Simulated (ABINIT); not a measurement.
**ABINIT run on Ta3SBr7 (Cm, 11 atoms in the cell): self-consistent single point**

Level of theory: PBEsol, norm-conserving pseudopotentials (PseudoDojo nc-sr-04 PBEsol standard) (plane waves; ABINIT 10.0.3).

Input:

```
# Ta3SBr7, PseudoDojo nc-sr-04 PBEsol standard
pp_dirpath "./"
pseudos "Ta.upf, S.upf, Br.upf"
acell 3*1.0
rprim
        11.6629172097   -6.7320737299   -0.0000000000
        11.6629172097    6.7320737299   -0.0000000000
       -11.5403382349    0.0000000000   12.4216649254
natom 11
ntypat 3
znucl 73 16 35
typat 1 1 1 2 3 3 3 3 3 3 3
xred
         0.3531400000    0.3531400000    0.3864300000
         0.7535500000    0.3535500000    0.3871400000
         0.3535500000    0.7535500000    0.3871400000
         0.3560300000    0.3560300000    0.1220000000
         0.2581600000    0.2581600000    0.5984100000
         0.8781600000    0.8781600000    0.1708900000
         0.7833200000    0.7833200000    0.6471400000
         0.8777900000    0.3829500000    0.1703200000
         0.3829500000    0.8777900000    0.1703200000
         0.2782600000    0.7827000000    0.6458000000
         0.7827000000    0.2782600000    0.6458000000
ecut 58 Ry
ixc -116133
occopt 1
nband 51
kptopt 1
ngkpt 3 3 3
nshiftk 1
shiftk 0.5 0.5 0.5
nstep 80
tolvrs 1.0e-12
diemac 12
prtwf 0
prtden 0
enunit 2
```

The program printed (abridged):

```
 Symmetries : space group Cm (#  8); Bravais mC (1-face-center monocl.)

 -outvars: echo values of preprocessed input variables --------
            acell      1.0000000000E+00  1.0000000000E+00  1.0000000000E+00 Bohr
           diemac      1.20000000E+01
             ecut      2.90000000E+01 Hartree
           enunit           2
              ixc     -116133
         kptrlatt        3    0    0      0    3    0      0    0    3
          kptrlen      4.03924424E+01
            natom          11
            nband          51
            ngfft          72      72      90
             nkpt          10
            nstep          80
             nsym           2
           ntypat           3
            rprim      1.1662917210E+01 -6.7320737299E+00 -0.0000000000E+00
                       1.1662917210E+01  6.7320737299E+00 -0.0000000000E+00
                      -1.1540338235E+01  0.0000000000E+00  1.2421664925E+01
           shiftk      5.00000000E-01  5.00000000E-01  5.00000000E-01
          spgroup           8
           tolvrs      1.00000000E-12
            typat      1  1  1  2  3  3  3  3  3  3  3
             xred      3.5314000000E-01  3.5314000000E-01  3.8643000000E-01
                       7.5355000000E-01  3.5355000000E-01  3.8714000000E-01
                       3.5355000000E-01  7.5355000000E-01  3.8714000000E-01
                       3.5603000000E-01  3.5603000000E-01  1.2200000000E-01
                       2.5816000000E-01  2.5816000000E-01  5.9841000000E-01
                       8.7816000000E-01  8.7816000000E-01  1.7089000000E-01
                       7.8332000000E-01  7.8332000000E-01  6.4714000000E-01
                       8.7779000000E-01  3.8295000000E-01  1.7032000000E-01
                       3.8295000000E-01  8.7779000000E-01  1.7032000000E-01
                       2.7826000000E-01  7.8270000000E-01  6.4580000000E-01
                       7.8270000000E-01  2.7826000000E-01  6.4580000000E-01
            znucl       73.00000   16.00000   35.00000

== DATASET  1 ==================================================================

 Real(R)+Recip(G) space primitive vectors, cartesian coordinates (Bohr,Bohr^-1):
 R(1)= 11.6629172 -6.7320737  0.0000000  G(1)=  0.0428709 -0.0742713  0.0398292
 R(2)= 11.6629172  6.7320737  0.0000000  G(2)=  0.0428709  0.0742713  0.0398292
 R(3)=-11.5403382  0.0000000 12.4216649  G(3)=  0.0000000  0.0000000  0.0805045
 Unit cell volume ucvol=  1.9505894E+03 bohr^3
 Angles (23,13,12)=  1.26120389E+02  1.26120389E+02  5.99888379E+01 degrees

 getcut: wavevector=  0.0000  0.0000  0.0000  ngfft=  72  72  90
         ecut(hartree)=     29.000   => boxcut(ratio)=   2.18967

12 -116133 3 -1 1432                          pspcod,pspxc,lmax,lloc,mmax
     nproj     2     2     2     2

12 -116133 2 -1 1146                          pspcod,pspxc,lmax,lloc,mmax
     nproj     2     2     2     0

12 -116133 2 -1 1098                          pspcod,pspxc,lmax,lloc,mmax
     nproj     2     2     2     0

   1.41457902E+04                                ecore*ucvol(ha*bohr**3)

_setup2: Arith. and geom. avg. npw (full set) are   14553.259   14553.257

--- !BeginCycle
solver: {iscf: 7, nstep: 80, nline: 4, wfoptalg: 0, }
tolerances: {tolvrs: 1.00E-12, }
...

     iter   Etot(hartree)      deltaE(h)  residm     vres2
 ETOT  1  -316.23759164911    -3.162E+02 6.774E-02 1.728E+03
 ETOT  2  -316.58334541688    -3.458E-01 1.205E-02 1.028E+03
 ETOT  3  -316.65526727671    -7.192E-02 4.910E-03 6.008E+01
 ETOT  4  -316.65884063848    -3.573E-03 4.625E-03 1.617E+01
 ETOT  5  -316.65954146235    -7.008E-04 3.278E-03 5.414E+00
 ETOT  6  -316.65986642163    -3.250E-04 3.007E-03 6.554E-02
   [... 7 lines left out ...]
 ETOT 14  -316.65987415952    -3.479E-11 2.989E-04 2.568E-09
 ETOT 15  -316.65987415950     1.666E-11 3.030E-04 2.619E-10
 ETOT 16  -316.65987415948     1.506E-11 2.389E-04 4.817E-11
 ETOT 17  -316.65987415950    -1.222E-11 2.372E-04 1.584E-11
 ETOT 18  -316.65987415950    -7.788E-12 1.765E-04 8.194E-13

 At SCF step   18       vres2   =  8.19E-13 < tolvrs=  1.00E-12 =>converged.

 Cartesian components of stress tensor (hartree/bohr^3)
  sigma(1 1)=  7.45293962E-05  sigma(3 2)=  0.00000000E+00
  sigma(2 2)=  7.41145107E-05  sigma(3 1)=  2.68592514E-07
  sigma(3 3)=  5.77452790E-05  sigma(2 1)=  0.00000000E+00

 ----iterations are completed or convergence reached----

 reduced coordinates (array xred) for   11 atoms
       0.353140000000      0.353140000000      0.386430000000
       0.753550000000      0.353550000000      0.387140000000
       0.353550000000      0.753550000000      0.387140000000
       0.356030000000      0.356030000000      0.122000000000
       0.258160000000      0.258160000000      0.598410000000
       0.878160000000      0.878160000000      0.170890000000
       0.783320000000      0.783320000000      0.647140000000
       0.877790000000      0.382950000000      0.170320000000
       0.382950000000      0.877790000000      0.170320000000
       0.278260000000      0.782700000000      0.645800000000
       0.782700000000      0.278260000000      0.645800000000
 cartesian forces (eV/Angstrom) at end:
    1     -0.25377451965912    -0.00000000000000     0.06954285720265
    2      0.12558871332006    -0.21780896683384     0.05651354306999
    3      0.12558871332006     0.21780896683384     0.05651354306999
    4     -0.00158071869395    -0.00000000000000     0.18816651942148
    5     -0.00313719841605    -0.00000000000000    -0.28203372431529
    6      0.07290708954329    -0.00000000000000     0.19542926876546
    7     -0.13543727146262    -0.00000000000000    -0.24088378151504
    8     -0.03377428474269    -0.05780760488301     0.20750502532862
    9     -0.03377428474269     0.05780760488301     0.20750502532862
   10      0.06869688076685    -0.11208662422162    -0.22912913817824
   11      0.06869688076685     0.11208662422162    -0.22912913817824
 frms,max,avg= 1.4265208E-01 2.8203372E-01  -1.701E-09  0.000E+00  5.388E-08 e/A
 length scales=  1.000000000000  1.000000000000  1.000000000000 bohr
              =  0.529177208590  0.529177208590  0.529177208590 angstroms
 Fermi (or HOMO) energy (hartree) =   0.16983   Average Vxc (hartree)=  -0.35216
 Eigenvalues (hartree) for nkpt=  10  k points:
 kpt#   1, nband= 51, wtk=  0.07407, kpt=  0.1667  0.1667  0.1667 (reduced coord)
  -2.33313   -2.33171   -2.33164   -1.11165   -1.10849   -1.10842   -1.10273   -1.10272
  -1.10176   -1.09856   -1.08687   -1.08684   -0.42651   -0.40676   -0.40582   -0.39668
  -0.38773   -0.37682   -0.37606   -0.29042   -0.05559   -0.05314   -0.04679   -0.02365
  -0.01787   -0.01280   -0.00661    0.00595    0.00893    0.02784    0.02937    0.03530
   0.04150    0.05290    0.05326    0.05950    0.06044    0.07140    0.07406    0.07624
   0.08350    0.08743    0.10600    0.11357    0.14592    0.16462    0.16503    0.21031
   0.24018    0.24128    0.26441
 prteigrs : prtvol=0 or 1, do not print more k-points.

 Fermi (or HOMO) energy (eV) =   4.62128   Average Vxc (eV)=  -9.58281
 Eigenvalues (   eV  ) for nkpt=  10  k points:
 kpt#   1, nband= 51, wtk=  0.07407, kpt=  0.1667  0.1667  0.1667 (reduced coord)
 -63.48756  -63.44894  -63.44724  -30.24944  -30.16352  -30.16156  -30.00691  -30.00664
 -29.98032  -29.89343  -29.57517  -29.57440  -11.60582  -11.06850  -11.04297  -10.79408
 -10.55064  -10.25369  -10.23314   -7.90271   -1.51271   -1.44605   -1.27323   -0.64349
  -0.48618   -0.34829   -0.17994    0.16201    0.24294    0.75746    0.79928    0.96051
   1.12925    1.43956    1.44933    1.61898    1.64459    1.94285    2.01523    2.07458
   2.27206    2.37913    2.88443    3.09041    3.97062    4.47944    4.49060    5.72291
   6.53567    6.56556    7.19503
 prteigrs : prtvol=0 or 1, do not print more k-points.

--- !EnergyTerms
comment             : Components of total free energy in Hartree
kinetic             :  8.59010496294837E+01
hartree             :  8.51617888762363E+01
xc                  : -8.32457929698013E+01
Ewald energy        : -1.77158091080614E+02
psp_core            :  7.25205933993679E+00
local_psp           : -2.65329539245011E+02
non_local_psp       :  3.07586512902645E+01
total_energy        : -3.16659874159505E+02
total_energy_eV     : -8.61675338881358E+03
band_energy         : -3.75136019534574E+01
...

-Cartesian components of stress tensor (GPa)         [Pressure= -2.0241E+00 GPa]
- sigma(1 1)=  2.19273017E+00  sigma(3 2)=  0.00000000E+00
- sigma(2 2)=  2.18052382E+00  sigma(3 1)=  7.90226327E-03
- sigma(3 3)=  1.69892448E+00  sigma(2 1)=  0.00000000E+00

 Calculation completed.
```

The run converged in 18 iterations.

The starting cell comes from a database of computed structures (which also holds hypothetical and non-ambient phases and stackings), without a prior relaxation at this level.

Cost on one core of a shared machine: roughly 20 min.
